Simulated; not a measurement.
Consider this model of amorphous titania (Ti₁₆O₃₂).

```yaml
crystal:
  lattice:
    - [8.21457, 0.00000, 0.00000]
    - [0.00000, 8.21457, 0.00000]
    - [0.00000, 0.00000, 8.21457]
  atoms:
    - { symbol: Ti, position: [0.44477, 0.96669, 0.66162] }
    - { symbol: Ti, position: [0.17683, 0.02151, 0.00310] }
    - { symbol: Ti, position: [0.28056, 0.64877, 0.82560] }
    - { symbol: Ti, position: [0.06867, 0.56782, 0.49058] }
    - { symbol: Ti, position: [0.33117, 0.80049, 0.24359] }
    - { symbol: Ti, position: [0.98432, 0.24487, 0.35839] }
    - { symbol: Ti, position: [0.21852, 0.24796, 0.71764] }
    - { symbol: Ti, position: [0.54368, 0.29903, 0.89567] }
    - { symbol: Ti, position: [0.63551, 0.48569, 0.27204] }
    - { symbol: Ti, position: [0.24207, 0.38611, 0.11400] }
    - { symbol: Ti, position: [0.88597, 0.42358, 0.88981] }
    - { symbol: Ti, position: [0.57959, 0.11281, 0.20834] }
    - { symbol: Ti, position: [0.70434, 0.70225, 0.62420] }
    - { symbol: Ti, position: [0.83036, 0.05835, 0.83741] }
    - { symbol: Ti, position: [0.86903, 0.83375, 0.24095] }
    - { symbol: Ti, position: [0.09654, 0.92440, 0.53231] }
    - { symbol: O, position: [0.09760, 0.20699, 0.15511] }
    - { symbol: O, position: [0.71169, 0.41495, 0.02248] }
    - { symbol: O, position: [0.35686, 0.01465, 0.16937] }
    - { symbol: O, position: [0.95401, 0.95923, 0.69683] }
    - { symbol: O, position: [0.21861, 0.45852, 0.66247] }
    - { symbol: O, position: [0.01579, 0.21156, 0.84995] }
    - { symbol: O, position: [0.46365, 0.73036, 0.73089] }
    - { symbol: O, position: [0.36033, 0.90834, 0.46676] }
    - { symbol: O, position: [0.40732, 0.48692, 0.92728] }
    - { symbol: O, position: [0.45762, 0.62829, 0.21816] }
    - { symbol: O, position: [0.08977, 0.49678, 0.97866] }
    - { symbol: O, position: [0.15786, 0.43919, 0.32225] }
    - { symbol: O, position: [0.62063, 0.54713, 0.48459] }
    - { symbol: O, position: [0.24010, 0.78904, 0.01565] }
    - { symbol: O, position: [0.46225, 0.31785, 0.20710] }
    - { symbol: O, position: [0.14397, 0.72488, 0.64647] }
    - { symbol: O, position: [0.80622, 0.62585, 0.20940] }
    - { symbol: O, position: [0.15373, 0.15869, 0.52269] }
    - { symbol: O, position: [0.30872, 0.21672, 0.94859] }
    - { symbol: O, position: [0.82006, 0.60547, 0.77884] }
    - { symbol: O, position: [0.62519, 0.09637, 0.99256] }
    - { symbol: O, position: [0.75100, 0.25679, 0.29363] }
    - { symbol: O, position: [0.66631, 0.93713, 0.69101] }
    - { symbol: O, position: [0.95241, 0.01841, 0.37207] }
    - { symbol: O, position: [0.45110, 0.20270, 0.68741] }
    - { symbol: O, position: [0.66381, 0.91776, 0.27804] }
    - { symbol: O, position: [0.12201, 0.76104, 0.32435] }
    - { symbol: O, position: [0.73940, 0.26736, 0.76725] }
    - { symbol: O, position: [0.92802, 0.40299, 0.51761] }
    - { symbol: O, position: [0.24721, 0.98385, 0.77886] }
    - { symbol: O, position: [0.88136, 0.74034, 0.48513] }
    - { symbol: O, position: [0.93939, 0.94525, 0.03402] }
```

Methods: PBE, scalar-relativistic without spin-orbit coupling; r2SCAN, scalar-relativistic without spin-orbit coupling; HSE06, scalar-relativistic without spin-orbit coupling. Neutral PBE cell, which sets geometry, pressure and energy: sampling: a 2×2×2 Γ-centred mesh; Fermi-Dirac width 0.02 eV; no spin polarisation. Exact exchange is cut at the faces of this 8 Å cell, which leaves hybrid gaps a finite-size error.

The cell was made by melting and quenching with the CHGNet potential and then relaxed with DFT. O atoms were pushed apart under 1.9 Å during the dynamics, to hinder bonds among them. It is a model cell: composition and starting density were chosen by hand, and all elements were melted together. No dispersion term was used. Its density started from a set value of 3.83 and ended at 3.83 g/cm³. The quench (nominally 2000 K/ps over its main leg) was far faster than any real one, so the model tends to hold more defects than a real film. Values belong to this one cell and scatter from quench to quench. The volume was held where the preparation left it.

Give the pressure, the energy against reference phases and the spacing of the highest filled and lowest empty levels.


| Item | Result |
|---|---|
| Pressure on a 2×2×2 Γ-centred mesh | 2.63 GPa |
| Largest force and stress component on that mesh (the relaxation ran on the zone centre alone) | 0.17 eV/Å and 5.2 GPa |
| Energy relative to anatase TiO2 (lowest mix at this level among the phases computed, not always the ambient ones) | 0.182 eV/atom |
| Level gap on a 2×2×2 Γ-centred mesh (PBE) | 2.36 eV |
| Level gap at the zone centre (PBE) | 2.51 eV |
| Level gap at the zone centre (r2SCAN) | 2.83 eV |
| Level gap at the zone centre (HSE06) | 3.99 eV |
| Distance between the nearest levels spread over more than a fifth of the atoms or a third of the atoms of their main element (six at least) (PBE, zone centre) | 2.69 eV |

At PBE and the zone centre, how localised are the states just below and above the Fermi level (participation number: the atoms over which a state spreads)?

The highest filled state is spread over 9.0 atoms' worth, largest on O20, with weights by element (charge in smoothed Voronoi cells) O 0.90, Ti 0.10. The lowest empty state is spread over 6.7 atoms' worth, largest on Ti2, with weights by element (charge in smoothed Voronoi cells) Ti 0.80, O 0.20.

At PBE the levels at the filled edge of the gap are localised (band-tail or defect states).

Cut-offs for bonds: Ti-Ti 3.12 Å, Ti-O 2.52 Å, O-O 1.58 Å. Two cations that share two anions don't count as bonded, nor two that share one unless they lie closer than Ti-Ti 3.04 Å.

Added carriers, by PBE, scalar-relativistic without spin-orbit coupling on the zone centre alone. Charged cells keep the cell fixed and stand in a uniform background, with no image correction, at a width of 0.01 eV; where the count is odd the moment is locked at 1 μB, unless the neutral cell bore moments. Each starts from the undistorted neutral geometry alone. PBE's self-interaction favours spread-out carriers, so it can miss traps that a hybrid finds.

What happens at PBE when the cell takes an extra electron and the atoms relax?

Relaxation lowers the charged cell by 0.12 eV. The largest moves are O48 0.11 Å, Ti5 0.10 Å, O20 0.10 Å, O43 0.07 Å. The level that holds the added charge spreads over 6.3 atoms' worth, most on Ti2 (weight 0.37): a partly localised carrier. No bond crosses its cut-off with a change of over 0.15 Å (metal-metal contacts aside). Made neutral again at that geometry, the cell lies +0.18 eV from the neutral start.

What happens at PBE when the cell takes a hole and the atoms relax?

Relaxation lowers the charged cell by 0.29 eV. The largest moves are O20 0.24 Å, O40 0.16 Å, O33 0.15 Å, O39 0.14 Å. The level that was emptied spreads over 5.2 atoms' worth, most on O20 (weight 0.37): a localised (trapped) carrier, which neighbours of that atom can share. Bonds formed: Ti8-O31. Made neutral again at that geometry, the cell lies +0.47 eV from the neutral start.
